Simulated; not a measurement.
A periodic model of molten silicon (Si$_{64}$): The frame is taken from the liquid, at a set temperature of 1900 K (mean kinetic temperature of the stretch 2028 K), run with the CHGNet potential and a short-range wall. The volume is set by the preparation, not predicted. It is a model cell: composition and starting density were chosen by hand, and all elements were melted together. Levels lie close to the Fermi energy in this frame, and no moments were tried. The stretch lasted under a few ps.

```
Si
1.0
   10.83112     0.00000     0.00000
    0.00000    10.83112     0.00000
    0.00000     0.00000    10.83112
Si
64
Cartesian
 10.58908   5.29307   6.77174
  9.61625   8.80063   9.43829
  4.35737   0.42839   2.35763
  8.82001   1.02259   4.54493
  2.85477   9.59868   5.43911
  5.79432   5.42612   4.76424
  4.75138   7.96889   6.90954
  6.79975  10.15347   6.64406
  6.75759   0.77900   1.30243
  7.81941   2.71690   5.71680
  0.01425   5.09561   1.10593
 10.20196   8.85217   7.16116
  6.77163   7.01947   3.42905
  8.87270   2.50985   9.17038
  4.58759   0.18807   6.49916
  8.25822   0.19315   8.43340
  2.56832   5.06778   6.23851
  5.97270   0.11572   4.28838
  5.16804   3.72622   6.91915
  8.34383   2.09009   0.55036
  5.47663   2.45586  10.20968
 10.25563   0.16655   6.66461
  6.77553   7.48094   5.94639
  7.81146   9.07740   4.29552
  7.42338   5.87983   1.57108
  7.22910   4.01710   8.32304
  3.92728   5.54089   0.96805
  3.05824   1.45731   4.16021
  0.20207   3.42411   9.95227
  5.09543   3.18323   4.12426
  1.97938   3.36856   7.89316
  1.07053   8.61329   8.68788
  5.88638   6.70159   0.03321
  4.37190   6.71842   2.87924
  0.77057   1.95685   0.93440
  8.43182   5.46623   4.61976
  0.89389  10.44842   3.38854
 10.17222   8.67474   3.26944
  2.94831   3.93335   3.92303
  0.31494   1.76092   5.14748
  2.10920   0.19396   7.32021
  9.02622   6.70338  10.80164
  6.12286  10.42989  10.09557
  2.07919   7.59661   6.88290
  3.33046   9.47080   0.44976
  9.34535   6.71742   2.67571
  6.28933   1.60524   8.18983
  2.68575   1.06324  10.38407
  8.59980  10.64790   2.52886
  9.51016   3.15372   2.37102
  1.18136   6.22088   4.69538
  1.39934   7.66170   1.89183
  4.02379   4.12710   9.45894
  3.85315   1.84435   8.72067
  3.99707   2.96126   1.81190
  9.80539   3.34076   4.60585
 10.42673   0.65548   9.91387
  9.14665   6.88865   8.15669
  4.57404   8.86330   3.56678
  0.05635  10.41614   1.03395
  2.37238   7.31749  10.28834
  5.71513   8.87824   1.09060
  6.73010   3.24549   1.89123
  6.44968   8.19754   8.95591
```

Level of theory: PBE, scalar-relativistic without spin-orbit coupling (plane waves to 420 eV, PAW). Sampling: one k-point at (1/4, 1/4, 1/4); Fermi-Dirac width 0.1 eV; no spin polarisation. One k-point is coarse where levels lie close to the Fermi energy, as here: forces can move by some tenths of an eV/Å on a denser mesh.

Task: What static pressure (without the ions' kinetic part) does the frame have on this sampling and cutoff?

Result: -2.34 GPa

Task: Predict the force on each atom.

Result: 
```json
[
 {"atom": "Si1", "Fx": "-0.02", "Fy": "0.18", "Fz": "-0.71"},
 {"atom": "Si2", "Fx": "-0.61", "Fy": "0.86", "Fz": "1.77"},
 {"atom": "Si3", "Fx": "0.01", "Fy": "-0.33", "Fz": "-0.38"},
 {"atom": "Si4", "Fx": "0.18", "Fy": "-0.82", "Fz": "-0.24"},
 {"atom": "Si5", "Fx": "-0.44", "Fy": "-0.52", "Fz": "-0.54"},
 {"atom": "Si6", "Fx": "-0.29", "Fy": "-0.55", "Fz": "1.06"},
 {"atom": "Si7", "Fx": "-0.36", "Fy": "0.60", "Fz": "0.89"},
 {"atom": "Si8", "Fx": "0.08", "Fy": "-0.59", "Fz": "-0.04"},
 {"atom": "Si9", "Fx": "-1.75", "Fy": "-1.60", "Fz": "0.69"},
 {"atom": "Si10", "Fx": "-1.20", "Fy": "0.74", "Fz": "0.89"},
 {"atom": "Si11", "Fx": "-0.69", "Fy": "0.30", "Fz": "-0.04"},
 {"atom": "Si12", "Fx": "-0.52", "Fy": "-1.69", "Fz": "-1.56"},
 {"atom": "Si13", "Fx": "-0.13", "Fy": "1.61", "Fz": "-0.29"},
 {"atom": "Si14", "Fx": "0.42", "Fy": "0.29", "Fz": "-0.32"},
 {"atom": "Si15", "Fx": "-0.15", "Fy": "0.34", "Fz": "-0.03"},
 {"atom": "Si16", "Fx": "0.66", "Fy": "-0.34", "Fz": "-0.11"},
 {"atom": "Si17", "Fx": "0.40", "Fy": "-0.19", "Fz": "0.56"},
 {"atom": "Si18", "Fx": "0.31", "Fy": "-0.14", "Fz": "0.07"},
 {"atom": "Si19", "Fx": "0.02", "Fy": "0.36", "Fz": "-0.03"},
 {"atom": "Si20", "Fx": "1.65", "Fy": "0.98", "Fz": "-0.60"},
 {"atom": "Si21", "Fx": "1.06", "Fy": "0.45", "Fz": "2.07"},
 {"atom": "Si22", "Fx": "-0.26", "Fy": "1.94", "Fz": "0.10"},
 {"atom": "Si23", "Fx": "0.72", "Fy": "-0.50", "Fz": "0.42"},
 {"atom": "Si24", "Fx": "-0.21", "Fy": "0.29", "Fz": "0.03"},
 {"atom": "Si25", "Fx": "-0.36", "Fy": "-1.63", "Fz": "-1.08"},
 {"atom": "Si26", "Fx": "-0.50", "Fy": "0.28", "Fz": "-0.52"},
 {"atom": "Si27", "Fx": "-0.54", "Fy": "-0.68", "Fz": "-1.79"},
 {"atom": "Si28", "Fx": "-0.33", "Fy": "-0.26", "Fz": "0.53"},
 {"atom": "Si29", "Fx": "0.38", "Fy": "0.02", "Fz": "-0.72"},
 {"atom": "Si30", "Fx": "1.78", "Fy": "-0.57", "Fz": "0.50"},
 {"atom": "Si31", "Fx": "-0.32", "Fy": "0.21", "Fz": "0.83"},
 {"atom": "Si32", "Fx": "1.38", "Fy": "0.69", "Fz": "0.97"},
 {"atom": "Si33", "Fx": "-0.42", "Fy": "0.42", "Fz": "-0.46"},
 {"atom": "Si34", "Fx": "-0.24", "Fy": "-0.75", "Fz": "1.19"},
 {"atom": "Si35", "Fx": "0.39", "Fy": "0.22", "Fz": "0.05"},
 {"atom": "Si36", "Fx": "0.24", "Fy": "-0.32", "Fz": "0.92"},
 {"atom": "Si37", "Fx": "0.64", "Fy": "0.60", "Fz": "0.53"},
 {"atom": "Si38", "Fx": "0.13", "Fy": "1.10", "Fz": "0.53"},
 {"atom": "Si39", "Fx": "-1.18", "Fy": "0.31", "Fz": "-0.15"},
 {"atom": "Si40", "Fx": "2.50", "Fy": "-2.46", "Fz": "0.28"},
 {"atom": "Si41", "Fx": "-0.63", "Fy": "-0.30", "Fz": "0.50"},
 {"atom": "Si42", "Fx": "1.02", "Fy": "0.01", "Fz": "-0.26"},
 {"atom": "Si43", "Fx": "0.10", "Fy": "-0.02", "Fz": "-0.34"},
 {"atom": "Si44", "Fx": "0.53", "Fy": "-0.57", "Fz": "-1.37"},
 {"atom": "Si45", "Fx": "0.18", "Fy": "0.49", "Fz": "0.00"},
 {"atom": "Si46", "Fx": "0.21", "Fy": "-1.95", "Fz": "-0.27"},
 {"atom": "Si47", "Fx": "0.16", "Fy": "-0.01", "Fz": "-1.12"},
 {"atom": "Si48", "Fx": "-1.35", "Fy": "-1.56", "Fz": "2.43"},
 {"atom": "Si49", "Fx": "0.57", "Fy": "-0.27", "Fz": "-0.45"},
 {"atom": "Si50", "Fx": "0.51", "Fy": "0.50", "Fz": "-1.80"},
 {"atom": "Si51", "Fx": "-0.44", "Fy": "0.42", "Fz": "0.07"},
 {"atom": "Si52", "Fx": "0.13", "Fy": "-0.16", "Fz": "-0.36"},
 {"atom": "Si53", "Fx": "-0.38", "Fy": "1.18", "Fz": "-0.52"},
 {"atom": "Si54", "Fx": "-0.56", "Fy": "-0.14", "Fz": "-3.08"},
 {"atom": "Si55", "Fx": "0.02", "Fy": "0.38", "Fz": "-0.49"},
 {"atom": "Si56", "Fx": "-0.84", "Fy": "2.31", "Fz": "0.19"},
 {"atom": "Si57", "Fx": "0.27", "Fy": "0.51", "Fz": "-1.24"},
 {"atom": "Si58", "Fx": "-0.79", "Fy": "-1.15", "Fz": "-0.53"},
 {"atom": "Si59", "Fx": "-0.03", "Fy": "1.43", "Fz": "0.22"},
 {"atom": "Si60", "Fx": "-0.09", "Fy": "-0.72", "Fz": "1.64"},
 {"atom": "Si61", "Fx": "0.03", "Fy": "0.22", "Fz": "1.42"},
 {"atom": "Si62", "Fx": "-0.51", "Fy": "-0.16", "Fz": "0.25"},
 {"atom": "Si63", "Fx": "-0.40", "Fy": "1.10", "Fz": "0.50"},
 {"atom": "Si64", "Fx": "-0.14", "Fy": "-0.39", "Fz": "-0.63"}
]
```
(forces in eV/Å)
